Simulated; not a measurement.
Alloy series in VN

The parent structure is VN in the rock salt structure (space group Fm-3m, No. 225; a = 4.117 Å).

The other end (x = 1) is NbN in the rock salt structure (space group Fm-3m, No. 225): 10.80 Å³/atom, gap zero.

Nb replaces a fraction x of V; each row is one arrangement (x, atoms in the cell, starting space group or random), fully relaxed.

Method: PBE/PAW, no SOC.

Candidates:
(a) x(Nb) = 0.5, 8 atoms, Pmmn
(b) x(Nb) = 0.25, 8 atoms, R-3m
(c) x(Nb) = 0.25, 8 atoms, P4/mmm
(d) x(Nb) = 0.25, 8 atoms, Pmmm

Base values:

The shortest interatomic distance is 2.058 Å.

**Question.** Order them by shortest interatomic distance, lowest first.

**Answer.** (c) x(Nb) = 0.25, 8 atoms, P4/mmm (2.000 Å), (d) x(Nb) = 0.25, 8 atoms, Pmmm (2.038 Å), (b) x(Nb) = 0.25, 8 atoms, R-3m (2.068 Å), (a) x(Nb) = 0.5, 8 atoms, Pmmn (2.096 Å)

Other magnetic orders, which the real material may have, were not ruled out. These are small ordered cells, not random alloys; other orderings at the same x differ. Stability against distortions was not tested. Seeded moments were not kept for x(Nb) = 0.5, 8 atoms, Pmmn, the base, x(Nb) = 0.25, 8 atoms, R-3m and x(Nb) = 0.25, 8 atoms, P4/mmm and more. Spin-polarised in the final run: (c) and (d); the other runs are not.
